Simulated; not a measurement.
**BeI2 (Ibam, No. 72)**

Level of theory: r²SCAN+rVV10 (PAW).

Settings: plane-wave cutoff 500 eV, 10×10×10 k mesh, Fermi–Dirac smearing 0.05 eV, scalar-relativistic PAW data made under PBE.

Cell: relaxed at this level.

| Property | Result |
|---|---|
| equilibrium volume per atom | 33.99 Å³/atom |
| band gap | 4.23 eV (on the SCF k mesh) |

Spin–orbit coupling is not included; with these elements it can move the gap by several tenths of an eV or more.

The computed numbers hold no vibrational or temperature effects.

The result took around 25 core-minutes (rough).
